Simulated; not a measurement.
# Corundum Ga2O3 (metastable phase): band gap by level of theory

No measured value is used here.

| level (code) | value (eV) | cell (Å³/atom) |
|---|---|---|
| LDA+SOC | 2.81 (indirect) | 9.61 |
| BLYP | 2.18 (indirect) | 10.35 |
| rVV10 | ___ | 10.19 |
| r²SCAN+SOC | 3.58 (indirect) | 9.61 |
| PBE0+SOC | ___ | 9.61 |
| Hartree–Fock | 13.94 (indirect) | 9.61 |

Problem. What belongs in the gaps?

Solution. 
- rVV10, value (eV): 2.15 (indirect)
- PBE0+SOC, value (eV): 5.36 (indirect)

Computed values are for a static lattice. Levels without +SOC have no spin–orbit coupling; where heavier elements are present it shifts gaps, mostly down, and can invert bands.  Values are at the measured cell (atoms relaxed with PBEsol); BLYP at the level's own equilibrium cell; rVV10 at the level's own relaxed cell; Hartree–Fock at the same measured cell as the +SOC levels. Cutoffs and k meshes differ between the levels. The program's density-functional and Hartree–Fock values are scalar-relativistic unless marked +SOC, with PAW data made under PBE.
